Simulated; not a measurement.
## CdTe, response to strain

Consider CdTe in the zinc blende structure (space group F-43m, No. 216; a = 6.558 Å). Axes: x, y, z lie along the cube axes.

Strains are applied to the cell and any free atomic positions relax; under biaxial strain the out-of-plane vector relaxes too.

Computed with r2SCAN, no spin-orbit coupling.

Candidates:
(a) biaxial strain −1.50 %, plane normal [001], relaxed out of plane
(b) biaxial strain −1.00 %, plane normal [001], relaxed out of plane
(c) biaxial strain −2.50 %, plane normal [001], relaxed out of plane
(d) biaxial strain −0.50 %, plane normal [001], relaxed out of plane
(e) biaxial strain −2.00 %, plane normal [001], relaxed out of plane

### Question
Order them by out-of-plane strain, lowest first.

### Answer
(d) biaxial strain −0.50 %, plane normal [001], relaxed out of plane (+0.66 %), (b) biaxial strain −1.00 %, plane normal [001], relaxed out of plane (+1.32 %), (a) biaxial strain −1.50 %, plane normal [001], relaxed out of plane (+1.98 %), (e) biaxial strain −2.00 %, plane normal [001], relaxed out of plane (+2.63 %), (c) biaxial strain −2.50 %, plane normal [001], relaxed out of plane (+3.27 %)

Stability against distortions was not tested.
